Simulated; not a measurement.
In(P,As,Sb): In16As5P5Sb6

A 32-atom cell of In(P,As,Sb) started in the zinc blende structure, site fractions P 0.312, As 0.312, Sb 0.375, short-range order -0.04 among the nearest mixed sites of the first mixed sublattice (0 is random, a negative value favours unlike neighbours), space group P1 at the end.

The mixing enthalpy is taken against the end members in the zinc blende type, relaxed in the same cell and mesh.

Level of theory: PBE (plane waves to 420 eV, PAW). Spin–orbit coupling is left out; with elements this heavy it can move edges by tenths of an eV. Its k-point mesh 3×3×3, Fermi–Dirac width 0.01 eV.

```
Item                                                                                                    Value
----------------------------------------------------------  -------------------------------------------------
volume per atom                                                                                      30.96 Å³
In–Sb bonds (within 1.22 times the sum of covalent radii)        2.837 Å on average, from 2.805 to 2.870 (24)
As–In bonds (within 1.22 times the sum of covalent radii)        2.691 Å on average, from 2.647 to 2.722 (20)
In–P bonds (within 1.22 times the sum of covalent radii)         2.618 Å on average, from 2.581 to 2.652 (20)
mixing enthalpy per site of the mixed sublattice                                                       50 meV
departure of the mean lattice parameter from Vegard's line  under 0.15 %, inside the noise of the relaxations
PBE gap over the mesh and listed points off it                                            closed or nearly so
```

```
CELL_PARAMETERS angstrom
     -6.28290     6.27800     6.27929
      6.27931    -6.27787     6.27557
      6.28579     6.28076    -6.27916
ATOMIC_POSITIONS crystal
  In 0.99193 0.24123 0.74619
  In 0.02190 0.50425 0.50576
  In 0.00872 0.75585 0.26779
  In 0.24322 0.99585 0.74822
  In 0.97804 0.99574 0.97579
  In 0.23746 0.23133 0.50195
  In 0.23782 0.50333 0.23797
  In 0.50095 0.76802 0.76740
  In 0.24904 0.73859 0.98078
  In 0.49768 0.01765 0.51774
  In 0.49936 0.24852 0.23446
  In 0.75015 0.47978 0.75189
  In 0.50200 0.49994 0.01394
  In 0.76791 0.77080 0.50772
  In 0.76361 0.00302 0.24419
  In 0.74989 0.24667 0.99701
  As 0.24372 0.49274 0.99064
  P  0.25141 0.75471 0.74804
  P  0.24751 0.99812 0.50947
  As 0.49825 0.24439 0.98946
  Sb 0.24036 0.24527 0.24402
  Sb 0.49758 0.49967 0.75409
  Sb 0.50117 0.75682 0.50428
  P  0.74932 0.00560 0.99906
  Sb 0.50299 0.99696 0.25000
  P  0.75214 0.24358 0.75527
  Sb 0.75939 0.50348 0.50174
  Sb 0.00073 0.75096 0.00190
  As 0.75689 0.75524 0.25333
  P  0.00365 0.00566 0.74881
  As 0.99939 0.24773 0.50232
  As 0.99584 0.49851 0.24876
```
